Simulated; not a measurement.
Structure of amorphous Si$_{30}$N$_{44}$Hf$_{3}$ (periodic cell):

```xyz
77
Lattice="9.7031 -0.0349 -0.0571 -0.0349 9.6431 -0.0830 -0.0571 -0.0830 9.8546" Properties=species:S:1:pos:R:3 pbc="T T T"
Si     3.5691     8.1401    -0.0514
Si     8.3710     9.0340     6.4551
Si     6.5472     8.6366     8.7999
Si     6.5407     7.1972     6.0436
Si     0.7407     0.8598     7.7871
Si     8.2833     0.5331     0.1764
Si     3.7517     7.5978     4.9924
Si     2.4228     4.7463     8.0613
Si     6.9256     3.1726     5.2347
Si     3.9673     6.2617     2.3659
Si     2.8662     1.2525     0.4325
Si     6.9972     5.6180     3.3733
Si     2.1730     3.9103     1.1770
Si     1.1192     6.5579     0.1370
Si     4.6518     5.0855     6.5608
Si     2.1931     8.4750     2.2586
Si     8.7230     7.2873     4.0220
Si     2.6113     4.2278     4.1358
Si     7.6922     2.1923     2.8339
Si     6.0106     2.2839    -0.0084
Si     1.3485     5.8237     5.4989
Si     0.5276     1.4548     2.5373
Si     5.8411     0.4709     5.6927
Si     3.5541     1.8207     7.9874
Si     8.0534     6.8446     0.6990
Si     1.6076     7.6461     7.3760
Si     3.9355     2.6577     5.7878
Si     0.0673     2.8321     5.3572
Si     7.7532     2.0141     7.7413
Si     5.0518     6.2821     9.2172
N      1.2588     7.2509     1.6253
N      2.9465     3.2535     7.1493
N      8.7031     1.2515     1.6546
N      3.4052     7.6453     3.2971
N      2.0851     7.5442     8.9776
N      4.0953     6.6890     0.7544
N      2.9010     4.7336     2.4831
N      5.3562     5.4703     2.9609
N      7.4756     6.3962     4.8424
N      6.2905     2.4977     1.6692
N      6.3591     1.6897     4.3629
N      1.7977     2.2674     1.4367
N      0.7822     1.5039     6.1856
N      8.0832     6.6363     2.4467
N      8.5743     8.8618     4.7527
N      7.2635     0.7259     6.6686
N      9.0903     1.3063     8.6736
N      1.3743     0.0970     3.1301
N      2.5984     8.2352     6.0762
N      9.1579     5.9858     9.5166
N      2.2227     0.9529     8.6442
N      3.1864     9.3975     1.0639
N      4.1926     2.1093     9.6088
N      5.3245     3.7221     5.6966
N      4.0273     5.3120     8.1650
N      1.2889     5.8625     7.1913
N      6.6380     0.7065     9.3157
N      6.0598     5.8861     6.9748
N      4.4577     1.2307     6.5718
N      5.3578     8.3529     5.3789
N      7.2580     3.8784     3.6667
N      3.3623     5.6744     5.2592
N      7.4120     7.9265     7.3618
N      0.6261     7.0374     4.6176
N      3.3616     2.7189     4.2044
N      6.6821     5.9930    -0.0820
N      4.9483     8.0359     8.7982
N      7.8625     8.4895     0.1791
N      6.8450     3.1967     8.6549
N      8.3019     3.2348     6.3409
N      0.3060     8.8479     7.2165
N      1.7838     4.7136     9.6783
N      1.1002     4.2252     4.9258
N      9.3370     2.2581     3.7093
Hf     7.6751     5.1355     8.2125
Hf     5.1524     3.3723     3.1250
Hf     1.0055     9.2440     5.0077
```

Level of theory: PBE, scalar-relativistic without spin-orbit coupling (plane waves to 420 eV, PAW).

The cell was made by melting and quenching with the CHGNet potential and then relaxed with DFT. N atoms were pushed apart under 1.9 Å during the dynamics, to hinder bonds among them. The hot cell started wider than the set density and was brought back towards it in steps. It is the lowest in DFT energy of 2 quenches. It is a model cell: composition and starting density were chosen by hand, and all elements were melted together. No dispersion term was used. Its density started from a set value of 3.81 and ended at 3.59 g/cm³. The quench (nominally 450 K/ps over its main leg) was far faster than any real one, so the model tends to hold more defects than a real film. A cell of this size samples the disorder only roughly. Volume and shape were free in the relaxation. On a 2×2×2 Γ-centred mesh force components of up to 0.13 eV/Å stay, since the relaxation ran on the zone centre alone.

Neighbours within Si-Si 2.60 Å, Si-N 2.18 Å, Si-Hf 2.89 Å, N-N 1.70 Å, N-Hf 2.71 Å, Hf-Hf 3.34 Å count as bonded. Two cations that share two anions don't count as bonded, nor two that share one unless they lie closer than Si-Si 2.38 Å, Si-Hf 2.81 Å, Hf-Hf 3.25 Å.

Q: Give the coordination numbers, mean bond lengths and angles.

A: 
```yaml
Mean coordination of Si by anions: 4.00 (1 with 3, 28 with 4, 1 with 5)
Mean coordination of N: 3.11 (1 with 2, 37 with 3, 6 with 4)
Mean coordination of Hf by anions: 5.67 (1 with 4, 1 with 6, 1 with 7)
Mean Si-N bond: 1.767 Å (spread 0.075 Å, 120 counted)
Mean N-Hf bond: 2.237 Å (spread 0.181 Å, 17 counted)
Bond angle at Si: mean 109.3°, spread 12.9°
Bond angle at N: mean 113.9°, spread 19.4°
Bond angle at Hf: mean 99.9°, spread 28.9°
```

Q: Which Si and N atoms depart from the most common coordination of their element?

A: Si13 has 3 (N72 1.65 Å, N42 1.71 Å, N37 1.71 Å); Si19 has 5 (N33 1.82 Å, N40 1.85 Å, N74 1.86 Å, N61 1.93 Å, N41 2.09 Å); N31 has 2 (Si14 1.65 Å, Si16 1.67 Å); N37 has 4 (Si13 1.71 Å, Si18 1.75 Å, Si10 1.87 Å, Hf76 2.71 Å); N41 has 4 (Si9 1.81 Å, Si23 1.88 Å, Si19 2.09 Å, Hf76 2.41 Å); N54 has 4 (Si15 1.75 Å, Si27 1.75 Å, Si9 1.75 Å, Hf76 2.60 Å); N61 has 4 (Si9 1.75 Å, Si12 1.78 Å, Si19 1.93 Å, Hf76 2.23 Å); N62 has 4 (Si15 1.92 Å, Si18 1.98 Å, Si7 1.98 Å, Si21 2.03 Å); N71 has 4 (Si5 1.77 Å, Si26 1.78 Å, Si2 1.80 Å, Hf77 2.35 Å). The three Hf atoms all differ in coordination, so none of their values is the most common.

Q: List the pairs of like atoms that count as bonded by the rules above.

A: There are none by these rules.
